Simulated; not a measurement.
Start of a relaxation of (CdS)9/(CdSe)5 wurtzite (0001) superlattice on CdS:

```
CELL_PARAMETERS angstrom
      4.19629     0.00000     0.00000
     -2.09815     3.63410     0.00000
      0.00000     0.00000    49.11386
ATOMIC_POSITIONS crystal
  Cd 0.33333 0.66667 0.00000
  S  0.33333 0.66667 0.05228
  Cd 0.66667 0.33333 0.06952
  S  0.66667 0.33333 0.12180
  Cd 0.33333 0.66667 0.13905
  S  0.33333 0.66667 0.19133
  Cd 0.66667 0.33333 0.20857
  S  0.66667 0.33333 0.26085
  Cd 0.33333 0.66667 0.27809
  S  0.33333 0.66667 0.33037
  Cd 0.66667 0.33333 0.34761
  S  0.66667 0.33333 0.39989
  Cd 0.33333 0.66667 0.41714
  S  0.33333 0.66667 0.46942
  Cd 0.66667 0.33333 0.48666
  S  0.66667 0.33333 0.53894
  Cd 0.33333 0.66667 0.55618
  S  0.33333 0.66667 0.60846
  Cd 0.66667 0.33333 0.62570
  Se 0.66667 0.33333 0.68200
  Cd 0.33333 0.66667 0.70056
  Se 0.33333 0.66667 0.75686
  Cd 0.66667 0.33333 0.77542
  Se 0.66667 0.33333 0.83172
  Cd 0.33333 0.66667 0.85028
  Se 0.33333 0.66667 0.90658
  Cd 0.66667 0.33333 0.92514
  Se 0.66667 0.33333 0.98143
```

Computed with PBE (plane waves to 420 eV, PAW). No spin–orbit coupling. Its k-point mesh 9×9×1, Fermi–Dirac width 0.01 eV.

Held fixed: cell quantities a, b, angles; free forces relaxed under 0.02 eV/Å.

Task: What does it relax into, and how much energy is released?

Result: The energy falls by 0.177 eV, and the end has space group P3m1, which the start had and the run cannot lower.

```
CELL_PARAMETERS angstrom
      4.19629     0.00000     0.00000
     -2.09815     3.63410     0.00000
      0.00000     0.00000    49.27347
ATOMIC_POSITIONS crystal
  Cd 0.33333 0.66667 0.00145
  S  0.33333 0.66667 0.05340
  Cd 0.66667 0.33333 0.07064
  S  0.66667 0.33333 0.12274
  Cd 0.33333 0.66667 0.13996
  S  0.33333 0.66667 0.19206
  Cd 0.66667 0.33333 0.20926
  S  0.66667 0.33333 0.26137
  Cd 0.33333 0.66667 0.27857
  S  0.33333 0.66667 0.33067
  Cd 0.66667 0.33333 0.34788
  S  0.66667 0.33333 0.39998
  Cd 0.33333 0.66667 0.41719
  S  0.33333 0.66667 0.46929
  Cd 0.66667 0.33333 0.48650
  S  0.66667 0.33333 0.53860
  Cd 0.33333 0.66667 0.55581
  S  0.33333 0.66667 0.60793
  Cd 0.66667 0.33333 0.62515
  Se 0.66667 0.33333 0.67954
  Cd 0.33333 0.66667 0.70054
  Se 0.33333 0.66667 0.75474
  Cd 0.66667 0.33333 0.77576
  Se 0.66667 0.33333 0.82997
  Cd 0.33333 0.66667 0.85100
  Se 0.33333 0.66667 0.90520
  Cd 0.66667 0.33333 0.92622
  Se 0.66667 0.33333 0.98042
```
